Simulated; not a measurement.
The parent structure is HfOs in the CsCl type structure (space group Pm-3m, No. 221; a = 3.2241 Å; relaxed with 0.1 eV smearing). Axes: x, y, z lie along the cube axes.

All numbers come from PBEsol (plane waves to 420 eV, PAW, spin-orbit coupling left out).

Modification: the cell is stretched by 3.06 % along z with no lateral relaxation; the atoms relax in the strained cell.

Task: Predict the stress tensor and what it implies for the stiffness.

Result: Stress of the strained cell less that of the base (GPa, compression positive):
```
   -4.1     0.0     0.0
    0.0    -4.1     0.0
    0.0     0.0   -11.9
```

Then −Δσ_ii/ε with ε = 0.0306 gives secant stiffness values (nonlinear terms included at this strain): C33 ≈ 390 GPa, C13 ≈ 134 GPa and C23 ≈ 134 GPa.

As a check, the harmonic strain energy −½ V₀ Δσ:ε is 19 meV/atom; the computed energy rise is 20 meV/atom.

Stability against distortions was not tested. All final runs are without spin polarisation.

The program is a quantum-chemistry and plane-wave code.
